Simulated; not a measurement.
## Effect of pressure 100 GPa on SiO2

The parent structure is SiO2 (space group P3_121, No. 152; a = 4.9484 Å, c = 5.4413 Å).

Modification: cell and atoms relaxed at a pressure of 100 GPa.

All numbers come from an electronic-structure code, PBEsol, PAW, cutoff 420 eV, no SOC, earlier PAW set. Γ-centred 8×8×6 mesh, Fermi–Dirac width 0.05 eV.

| quantity | base | changed | shift |
|---|---|---|---|
| volume per atom | 12.82 Å³ | 6.73 Å³ | -6.09 Å³ |
| density | 2.59 g/cm³ | 4.94 g/cm³ | +2.35 g/cm³ |
| lattice parameter a | 4.948 Å | 3.873 Å | -1.0759 Å |
| c/a ratio | 1.100 | 1.204 | +0.1046 |
| shortest interatomic distance | 1.620 Å | 1.573 Å | -0.047 Å |
| enthalpy H = E + PV relative to the base's energy | – | +5.22 eV/atom | – |
| band gap (an upper bound: an edge found on the path is not a true extremum; the changed cell) | 5.72 eV | 6.18 eV | +0.46 eV |

Final structure:

```
CELL_PARAMETERS angstrom
      3.87252     0.00000     0.00000
     -1.93626     3.35370     0.00000
      0.00000     0.00000     4.66327
ATOMIC_POSITIONS crystal
  Si 0.39311 0.00000 0.83333
  Si 0.00000 0.39311 0.16667
  Si 0.60689 0.60689 0.50000
  O  0.31557 0.35051 0.75480
  O  0.64949 0.96506 0.08813
  O  0.03494 0.68443 0.42147
  O  0.96506 0.64949 0.91187
  O  0.35051 0.31557 0.24520
  O  0.68443 0.03494 0.57853
```

Load acts through the strain it causes; cell and atoms are relaxed under it. Stability against distortions was not tested. No other phases were tried under pressure: the changed cell is a hypothetical compressed α-quartz with four-coordinated silicon, whereas real silica at 100 GPa takes denser phases with six-coordinated silicon.
